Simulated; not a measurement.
We consider In3GaSbAs3 (model structure, Pmm2, No. 25, 8 atoms in the cell), described by PBEsol+SOC (PAW).

Settings: plane-wave cutoff 520 eV, 14×14×6 k mesh (along the axes of the cell as run), Fermi–Dirac smearing 0.05 eV, PAW data made under PBE.

Cell (relaxed with PBEsol):

GaIn3As3Sb has the orthorhombic space group Pmm2 (No. 25), Pearson symbol oP8. Lattice parameters: a = 4.293 Å, b = 4.312 Å, c = 12.220 Å, α = 90.00°, β = 90.00°, γ = 90.00°. In1 on 1a sees 2 As at 2.636 Å and 2 Sb at 2.775 Å (tetrahedral). As1 on 1b is surrounded by 4 In at 2.636 Å (tetrahedral). In2 on 1d has 4 As at 2.636 Å (tetrahedral). As2 on 1c has 4 In at 2.635 Å (tetrahedral). In3 on 1a is surrounded by 4 As at 2.635–2.644 Å (tetrahedral). As3 on 1b has 2 Ga at 2.523 Å and 2 In at 2.644 Å (tetrahedral). Ga on 1d sees 2 As at 2.523 Å and 2 Sb at 2.634 Å (tetrahedral). Sb on 1c is coordinated by 2 Ga at 2.634 Å and 2 In at 2.775 Å (tetrahedral). (Neighbours: up to the widest gap in distance over summed covalent radii, below 1.35, at either atom; cation-cation and far metal-metal contacts left out.)

Problem. What does this level give for the band gap?

Solution. 
band gap: 0.08 eV (indirect, read on the k mesh only, with the valence top one mesh step from Γ; the true gap at this level can be smaller or closed between mesh points. It is also under three smearing widths, so not firm)

Note: the relaxation could raise the start's symmetry but not lower it, so the cell can be a saddle point.

Computed values are for the static lattice.

A model structure was made by putting elements into a prototype or built by hand; it is no filed structure, need not be a known phase, and can be a saddle point held by its symmetry.
